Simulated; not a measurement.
Here is the system:

Host crystal: wurtzite GaN, with a band gap (PBE, scalar-relativistic without spin-orbit coupling).

End structure of Si on the (0001) surface of wurtzite GaN (2x2 Ga adatom at T4; a constructed slab, bottom: 3 H on 4 bottom sites), one in a cell of 36 Å², started at the site 'hollow Ga-Ga-Ga':

```
CELL_PARAMETERS angstrom
      6.43695     0.00000     0.00000
     -3.21848     5.57456     0.00000
      0.00000     0.00000    33.00000
ATOMIC_POSITIONS crystal
  N  0.33364 0.16637 0.32306
  N  0.83272 0.16636 0.32304
  N  0.33364 0.66728 0.32304
  N  0.83332 0.66668 0.32083
  Ga 0.16664 0.33336 0.34201
  Ga 0.67413 0.34820 0.34087
  Ga 0.15180 0.82587 0.34087
  Ga 0.67408 0.82592 0.34090
  N  0.16667 0.33333 0.40089
  N  0.66667 0.33333 0.40089
  N  0.16667 0.83333 0.40089
  N  0.66667 0.83333 0.40089
  Ga 0.33333 0.16667 0.42048
  Ga 0.83333 0.16667 0.42048
  Ga 0.33333 0.66667 0.42048
  Ga 0.83333 0.66667 0.42048
  N  0.33311 0.16689 0.48007
  N  0.83333 0.16602 0.48012
  N  0.33398 0.66667 0.48012
  N  0.83289 0.66711 0.48017
  Ga 0.16753 0.33247 0.50015
  Ga 0.66497 0.33255 0.49998
  Ga 0.16745 0.83503 0.49998
  Ga 0.66669 0.83331 0.49977
  N  0.16859 0.33141 0.55986
  N  0.66271 0.33133 0.55976
  N  0.16867 0.83729 0.55976
  N  0.66660 0.83340 0.55930
  Ga 0.33336 0.16664 0.58319
  Ga 0.83521 0.17065 0.57842
  Ga 0.32935 0.66479 0.57842
  Ga 0.83531 0.66469 0.57837
  N  0.33332 0.16668 0.64484
  N  0.83395 0.16801 0.63798
  N  0.33199 0.66605 0.63798
  N  0.83403 0.66597 0.63794
  Ga 0.15865 0.34135 0.66475
  Ga 0.68261 0.34135 0.66475
  Ga 0.15865 0.81739 0.66475
  Ga 0.66669 0.83331 0.64604
  H  0.33201 0.16799 0.29198
  H  0.83597 0.16797 0.29195
  H  0.33204 0.66403 0.29195
  Ga 0.33336 0.16664 0.73480
  Si 0.99993 0.50007 0.72470
```

Slab: 45 atoms, 13.9 Å thick at the start with caps and adatoms under the adsorbate (thin: gaps and levels are the slab's own); k 4x4x1, smearing 0.01 eV, dipole-corrected; 23 atoms held, the rest relaxed; start symmetry kept, larger cells not searched; spin-polarised, no spin-orbit, no U, no dispersion correction. The starting moment vanished. At the end it is bonded to 3 Ga. In PBE it is, or lies within 0.03 eV of, the lowest of the starts that converged.

A negative adsorption energy means that the adsorbate is more stable on the surface than in its reference.

Q: What gap of the slab on its k-mesh does PBE give?

A: 0.69 eV

Q: Estimate the change of the step from the bottom to the top vacuum level, against the clean slab that PBE returns for this input.

A: 0.048 eV

Q: Give the adsorption energy against an atom of silicon at the level PBE.

A: 77 kJ/mol

Q: Predict the highest filled level below the top vacuum level from PBE.

A: 4.72 eV
